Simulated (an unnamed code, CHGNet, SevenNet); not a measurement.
Equilibrium lattice constant a of SnS2 (P6₃mc, No. 186; cell taken from a computed entry) at several levels of theory

No measured value is used here.

```
level (code)     value (Å)
---------------  ---------
CHGNet 0.3.0         3.727
SevenNet-0           3.713
SevenNet-l3i5        3.703
LDA (unnamed code)             …
PBE (unnamed code)         3.703
PBEsol (unnamed code)          …
```

Question: Some entries are withheld; supply them.

Answer: 
- LDA (unnamed code), value (Å): 3.631
- PBEsol (unnamed code), value (Å): 3.651

CHGNet 0.3.0, SevenNet-0, SevenNet-l3i5, PBE: the relaxation could not lower the start's symmetry, so the cell can be a saddle point above a distorted one. SnS2 is layered: the levels differ far more in c, which rests on the weak binding between layers, than in a. The unnamed code's density-functional and Hartree–Fock values are scalar-relativistic unless marked +SOC, with PAW data made under PBE.

Machine-learned potentials (CHGNet 0.3.0, SevenNet-0, SevenNet-l3i5) are trained on DFT data: a solid inside that data is no test of them.
